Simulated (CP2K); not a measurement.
CP2K run on SiSbPt5 (P4/mmm, 7 atoms in the cell): self-consistent single point.

Level of theory: PBEsol, GPW, DZVP-MOLOPT-SR-GTH basis, GTH-PBE potentials (GTH_POTENTIALS) in CP2K.

```
CELL_PARAMETERS angstrom
      3.99638     0.00000     0.00000
      0.00000     3.99638     0.00000
      0.00000     0.00000     7.27309
ATOMIC_POSITIONS crystal
  Si 0.00000 0.00000 0.50000
  Sb 0.50000 0.50000 0.00000
  Pt 0.00000 0.50000 0.30040
  Pt 0.00000 0.50000 0.69960
  Pt 0.50000 0.00000 0.30040
  Pt 0.50000 0.00000 0.69960
  Pt 0.00000 0.00000 0.00000
```

Reference input (self-consistent single point, DFT LDA (Pade form), GPW, DZVP-MOLOPT-SR-GTH basis, GTH-PADE potentials (GTH_POTENTIALS)): CUTOFF = 500 Ry; REL_CUTOFF = 60 Ry; SMEAR/METHOD = GAUSSIAN; SIGMA = 0.1 eV; KPOINTS/SCHEME = MONKHORST-PACK 6 6 3; GAMMA_CENTERED = T; XC_FUNCTIONAL = PADE; Si/BASIS_SET = DZVP-MOLOPT-SR-GTH-q4; Si/POTENTIAL = GTH-PADE-q4; Sb/BASIS_SET = DZVP-MOLOPT-SR-GTH-q5; Sb/POTENTIAL = GTH-PADE-q5; Pt/BASIS_SET = DZVP-MOLOPT-SR-GTH-q18. This run's input differs from it in these lines:

```diff
@@ -44,3 +44,6 @@
     &XC
-      &XC_FUNCTIONAL PADE
+      &XC_FUNCTIONAL
+        &PBE
+          PARAMETRIZATION PBESOL
+        &END PBE
       &END XC_FUNCTIONAL
@@ -81,3 +84,3 @@
       BASIS_SET DZVP-MOLOPT-SR-GTH-q4
-      POTENTIAL GTH-PADE-q4
+      POTENTIAL GTH-PBE-q4
     &END KIND
@@ -85,3 +88,3 @@
       BASIS_SET DZVP-MOLOPT-SR-GTH-q5
-      POTENTIAL GTH-PADE-q5
+      POTENTIAL GTH-PBE-q5
     &END KIND
@@ -89,3 +92,3 @@
       BASIS_SET DZVP-MOLOPT-SR-GTH-q18
-      POTENTIAL GTH-PADE-q18
+      POTENTIAL GTH-PBE-q18
     &END KIND
```

Log, with long lists cut:

```
 SCF WAVEFUNCTION OPTIMIZATION

  Step     Update method      Time    Convergence         Total energy    Change
     1 NoMix/Diag. 0.30E+00      -     1.19489900      -611.6452918051 -6.12E+02
     2 Broy./Diag. 0.30E+00      -     0.05534312      -617.0919306313 -5.45E+00
     3 Broy./Diag. 0.30E+00      -     0.07341401      -613.2862219006  3.81E+00
     4 Broy./Diag. 0.30E+00      -     0.06864614      -610.0804945577  3.21E+00
     5 Broy./Diag. 0.30E+00      -     0.05359456      -610.0862027628 -5.71E-03
     6 Broy./Diag. 0.30E+00      -     0.01778303      -609.9663837466  1.20E-01
   [... 8 lines left out ...]
    15 Broy./Diag. 0.30E+00      -     0.00000393      -609.9138686340  3.61E-05
    16 Broy./Diag. 0.30E+00      -     0.00000061      -609.9138669590  1.68E-06
    17 Broy./Diag. 0.30E+00      -     0.00000061      -609.9138723383 -5.38E-06
    18 Broy./Diag. 0.30E+00      -     0.00000007      -609.9138734592 -1.12E-06
  *** SCF run converged in    18 steps ***

  Overlap energy of the core charge distribution:               0.00000000072043
  Self energy of the core charge distribution:               -936.19828691846737
  Core Hamiltonian energy:                                    207.48530726511149
  Hartree energy:                                             179.52691787514379
  Exchange-correlation energy:                                -60.72672090773652
  Smearing free energy correction:                             -0.00109077397988
  Fermi energy:                                                 0.48340694061955

  Total energy:                                              -609.91387345915734
  Total energy (extrapolated to sigma->0):                   -609.91332807216736

   [... lines left out ...]

 STRESS| Analytical stress tensor [bar]
 STRESS|                        x                   y                   z
 STRESS|      x       -6.01504285697E+04  -3.55204734580E-05   1.11645758338E-05
 STRESS|      y       -3.55204734580E-05  -6.01503717687E+04   1.11581738466E-05
 STRESS|      z        1.11645758338E-05   1.11581738466E-05  -5.08273336414E+04
 STRESS| 1/3 Trace                                            -5.70427113266E+04
```

The run converged in 18 iterations. Against the reference run the pressure goes from -33.44 to -5.70 GPa and the largest force goes from 0.071 to 0.016 eV/Å. The potentials change along with the functional while the basis stays the same, so this isn't the effect of the functional alone: the shift in pressure is much larger than LDA and PBEsol usually differ by in such metals.

The starting cell comes from a database of computed structures (which also holds hypothetical and non-ambient phases and stackings), without a prior relaxation at this level. Spin polarisation is off. Values carry the incompleteness of an atom-centred basis. The potentials were made for another functional than the one used. With a pressure of about -6 GPa the cell is away from its equilibrium volume at this level.

Cost on one core of a shared machine: roughly 2 min.
